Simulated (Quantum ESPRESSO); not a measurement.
Quantum ESPRESSO run on a (100) slab of CaO (cut from a parent of space group no. 225; 8 atoms in the cell): self-consistent single point.

Computed with PBE, GBRV 1.5 ultrasoft (PBE) pseudopotentials (plane waves; Quantum ESPRESSO).

The change in words: vacuum of 6 angstrom (first run: 14 Å); tstress: true → default; tefield: default → true; dipfield: default → true; edir: default → 3; emaxpos: default → 0.97; eopreg: default → 0.05; and 1 further keys. Reference geometry:
```
CELL_PARAMETERS angstrom
      3.41139     0.00000     0.00000
     -3.41139     3.41139     0.00000
      0.00000     0.00000    21.23662
ATOMIC_POSITIONS crystal
  Ca 0.00000 0.00000 0.44321
  Ca 0.00000 0.50000 0.32962
  Ca 0.00000 0.00000 0.67038
  Ca 0.00000 0.50000 0.55679
  O  0.00000 0.00000 0.32962
  O  0.00000 0.50000 0.44321
  O  0.00000 0.00000 0.55679
  O  0.00000 0.50000 0.67038
```

Reference input (self-consistent single point, DFT, PBE, plane waves, GBRV 1.5 ultrasoft (PBE) pseudopotentials): ecutwfc = 40 Ry; ecutrho = 200 Ry; occupations = smearing; smearing = fermi-dirac; degauss = 0.00147 Ry; mixing_mode = local-TF; potentials = {Ca: ca_pbe_v1.uspp.F.UPF, O: o_pbe_v1.2.uspp.F.UPF}; K_POINTS = automatic 5 5 1 0 0 0; conv_thr = 1e-11 Ry; mixing_beta = 0.4. This run's input differs from it in these lines:

```diff
@@ -7,3 +7,4 @@
     tprnfor = .true.
-    tstress = .true.
+    tefield = .true.
+    dipfield = .true.
 /
@@ -18,2 +19,6 @@
     degauss = 0.00147
+    edir = 3
+    emaxpos = 0.970
+    eopreg = 0.05
+    eamp = 0.0
 /
@@ -30,12 +35,12 @@
   -3.4113870000     3.4113870000     0.0000000000
-   0.0000000000     0.0000000000    21.2366170000
+   0.0000000000     0.0000000000    13.2366320000
 ATOMIC_POSITIONS angstrom
-Ca    0.0000000000    0.0000000000    9.4122173107
-Ca   -1.7056935000    1.7056935000    6.9999924589
-Ca    0.0000000000    0.0000000000   14.2366245411
-Ca   -1.7056935000    1.7056935000   11.8243996893
-O     0.0000000000    0.0000000000    6.9999924589
-O    -1.7056935000    1.7056935000    9.4122173107
-O     0.0000000000    0.0000000000   11.8243996893
-O    -1.7056935000    1.7056935000   14.2366245411
+Ca    0.0000000000    0.0000000000    5.4122205654
+Ca   -1.7056935000    1.7056935000    3.0000032230
+Ca    0.0000000000    0.0000000000   10.2366287770
+Ca   -1.7056935000    1.7056935000    7.8244114346
+O     0.0000000000    0.0000000000    3.0000032230
+O    -1.7056935000    1.7056935000    5.4122205654
+O     0.0000000000    0.0000000000    7.8244114346
+O    -1.7056935000    1.7056935000   10.2366287770
 K_POINTS automatic
```

Output (repeated stretches shortened):

```
     Self-consistent Calculation

     iteration #  1     ecut=    40.00 Ry     beta= 0.40

---- Real-time Memory Report at c_bands before calling an iterative solver
           203 MiB given to the printing process from OS
            80 MiB allocation reported by mallinfo(arena+hblkhd)
------------------

     Adding external electric field

     Computed dipole along edir(3) :
        Elec. dipole          0.0949 Ry au,          0.2413 Debye
        Ion. dipole           0.0968 Ry au,          0.2459 Debye
        Dipole                0.1498 Ry au,          0.3808 Debye
        Dipole field          0.0018 Ry au,

   [... lines left out ...]

---- Real-time Memory Report at c_bands before calling an iterative solver
           272 MiB given to the printing process from OS
           109 MiB allocation reported by mallinfo(arena+hblkhd)
------------------

     Adding external electric field

     Computed dipole along edir(3) :
        Elec. dipole          0.0967 Ry au,          0.2457 Debye
        Ion. dipole           0.0968 Ry au,          0.2459 Debye
        Dipole                0.0076 Ry au,          0.0193 Debye
        Dipole field          0.0001 Ry au,

        Potential amp.       -0.0044 Ry
        Total length         23.7629 bohr
     End of self-consistent calculation

     the Fermi energy is     5.7048 ev

!    total energy              =    -429.98571530 Ry
     estimated scf accuracy    <          2.3E-12 Ry
     smearing contrib. (-TS)   =       0.00000000 Ry
     internal energy E=F+TS    =    -429.98571530 Ry

     electric field correction =       0.00000070 Ry

     convergence has been achieved in  29 iterations

     Forces acting on atoms (cartesian axes, Ry/au):

     atom    1 type  1   force =    -0.00000001    0.00000000   -0.00461552
     atom    2 type  1   force =     0.00000001    0.00000000    0.00095708
     atom    3 type  1   force =    -0.00000000   -0.00000000   -0.00147572
     atom    4 type  1   force =    -0.00000000    0.00000001    0.00409720
     atom    5 type  2   force =     0.00000000   -0.00000000    0.00737121
     atom    6 type  2   force =    -0.00000000   -0.00000000   -0.00607743
     atom    7 type  2   force =     0.00000000    0.00000000    0.00661009
     atom    8 type  2   force =     0.00000000   -0.00000000   -0.00686690

     Total force =     0.014943     Total SCF correction =     0.000003

   JOB DONE.
```

The run converged in 29 iterations. Against the reference run the free energy is nearly the same (within 1 meV/atom), the largest force moves little (0.193 to 0.190 eV/Å) and the gap on the mesh goes from 2.892 to 2.560 eV. The slab's two faces are equivalent, so its dipole should vanish and the forces on them should mirror each other, as they do in the reference run. The small dipole left here and the unequal forces are numerical artefacts of this setup, and the gap's shift comes from the changed vacuum and dipole correction, not from a change in the slab. The full log also holds: “c_bands:  1 eigenvalues not converged”.

The starting cell has typed, rounded lattice constants, without a prior relaxation at this level. The slab is cut from that crystal, and its faces are unrelaxed. Its lattice was rescaled by up to half a per cent. Spin polarisation is off, which suits this closed-shell oxide; a gap of a slab can lie between surface states.

Cost on one core of a shared machine: roughly 2 min.
